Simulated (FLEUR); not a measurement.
## Short convergence ladders for a (001) slab of TaS2 (cut from a parent of space group no. 164; 3 atoms in the cell)

```xyz
3
Lattice="3.3930 0.0000 0.0000 -1.6965 2.9384 0.0000 0.0000 0.0000 17.0403" Properties=species:S:1:pos:R:3 pbc="T T T"
Ta     0.0000     0.0000     8.5202
S      1.6965     0.9795     7.0000
S      0.0000     1.9590    10.0403
```

Base method: FLEUR with PBEsol, all-electron FLAPW (FLEUR, film geometry), scalar-relativistic valence.

Base settings: Kmax = 3.9 1/bohr; GmaxXC = 15.6 1/bohr; xcFunctional = PBEs; jspins = 1; l_soc = F; mode = hist; fermiSmearingEnergy = 0.00367493 Htr; mesh (inpgen div1-3) = 5 5 1; inpgen gamma flag = false; Gmax = 15.6 1/bohr.

Core times come from one kind of shared machine, to one figure; runs under 30 s give none.

**The k-point mesh**

Moved along: kpt_gamma.

Only quantities that move along the ladder and can be compared are tabulated.

| kpt_div | free energy less the last step's (meV/atom) | largest difference of a force vector from the last step's (eV/Å) | core time / last (rough) |
|---|---|---|---|
| 3 3 1 | 19.71 | 0.022 | 0.8 |
| 4 4 1 | -17.30 | 0.030 | 0.7 |
| 5 5 1 | -7.16 | 0.109 | 0.6 |
| 6 6 1 | 6.76 | 0.089 | 0.6 |
| 7 7 1 | 8.13 | 0.032 | 0.6 |
| 8 8 1 | 4.43 | 0.002 | 0.9 |
| 10 10 1 | -1.15 | 0.000 | 0.9 |
| 13 13 1 | -0.03 | 0.007 | 0.9 |
| 15 15 1 | 0.00 | 0.000 | 1 |

Coarsest kpt_div that holds the forces within 0.02 eV/Å of the last step, with all finer ones: 8 8 1; the step before is off by 0.032 eV/Å.

Coarsest kpt_div that holds the free energy within 0.5 meV/atom of the last step, with all finer ones: 13 13 1; the step before is off by 1.1 meV/atom.

**The setting dVac**

Moved along: dTilda.

The mesh stays at the base's, so the ladder's end is converged at best in this setting alone.

Only quantities that move along the ladder and can be compared are tabulated.

| dVac | free energy less the last step's (meV/atom) | largest difference of a force vector from the last step's (eV/Å) | core time / last (rough) |
|---|---|---|---|
| 9.97 bohr | 1.60 | 0.015 | 1 |
| 10.47 bohr | 0.53 | 0.007 | 0.8 |
| 10.97 bohr | -0.17 | 0.003 | 0.9 |
| 12.47 bohr | -0.55 | 0.003 | 0.9 |
| 13.47 bohr | -0.61 | 0.001 | 0.5 |
| 15.47 bohr | 0.00 | 0.000 | 1 |

Coarsest dVac that holds the forces within 0.01 eV/Å of the last step, with all finer ones: 10.47 bohr; the step before is off by 0.015 eV/Å.

Coarsest dVac that holds the free energy within 1 meV/atom: not settled: the last two steps still differ by 0.61 meV/atom, over half the tolerance, so the ladder does not show it.

On the base run: the starting cell comes from a database of computed structures (which also holds hypothetical and non-ambient phases and stackings), without a prior relaxation at this level. The slab is cut from that crystal, and its faces are unrelaxed. Its lattice was rescaled by up to half a per cent. Spin polarisation is off; with an odd number of electrons in the cell that forces a metal, and a magnetic state may lie lower. Values depend on the basis (sphere radii, cutoffs, local orbitals), which need not be converged.

Left out of this page: 1 run of the series failed or unconverged.
